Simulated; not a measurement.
# (ZnS)7/(CuBr)7 zinc blende (110) superlattice on ZnS

A (110) superlattice of 7 layers of ZnS and 7 of CuBr (both in the zinc blende type), in-plane lattice that of ZnS; the cell holds Zn7S7Cu7Br7. Offsets are the edge of CuBr less that of ZnS.

Calculation: PBE (plane waves to 420 eV, PAW). Spin–orbit coupling is left out; PBE gaps are too small against experiment. Its k-point mesh 6×5×1, Fermi–Dirac width 0.01 eV.

The period comes out as 28.38 Å and the in-plane lattice vector is 3.849 Å. The strain of bulk CuBr held on this lattice, in plane and along the normal is -4.88 %, then +5.17 % and the PBE gap of the superlattice over the mesh and listed points off it comes out as 0.60 eV. The valence offset, CuBr less ZnS (PBE) comes out as +1.50 eV. The conduction offset, CuBr less ZnS (PBE) is -0.05 eV.

```
CELL_PARAMETERS angstrom
      3.84930     0.00000     0.00000
      0.00000     5.44334     0.00000
      0.00000     0.00000    28.37601
ATOMIC_POSITIONS crystal
  Zn 0.00000 0.01067 0.00611
  S  0.50000 0.24468 0.00069
  Zn 0.50000 0.48853 0.06870
  S  0.00000 0.73820 0.06949
  Zn 0.00000 0.98950 0.13740
  S  0.50000 0.23959 0.13707
  Zn 0.50000 0.48866 0.20501
  S  0.00000 0.73882 0.20501
  Zn 0.00000 0.98950 0.27262
  S  0.50000 0.23959 0.27296
  Zn 0.50000 0.48853 0.34132
  S  0.00000 0.73820 0.34054
  Zn 0.00000 0.01067 0.40392
  S  0.50000 0.24468 0.40934
  Cu 0.50000 0.46790 0.47392
  Br 0.00000 0.76236 0.48218
  Cu 0.00000 0.00152 0.55544
  Br 0.50000 0.27936 0.55460
  Cu 0.50000 0.49758 0.62977
  Br 0.00000 0.77786 0.63015
  Cu 0.00000 0.99864 0.70501
  Br 0.50000 0.27838 0.70501
  Cu 0.50000 0.49758 0.78026
  Br 0.00000 0.77786 0.77988
  Cu 0.00000 0.00152 0.85459
  Br 0.50000 0.27936 0.85543
  Cu 0.50000 0.46790 0.93611
  Br 0.00000 0.76236 0.92785
```
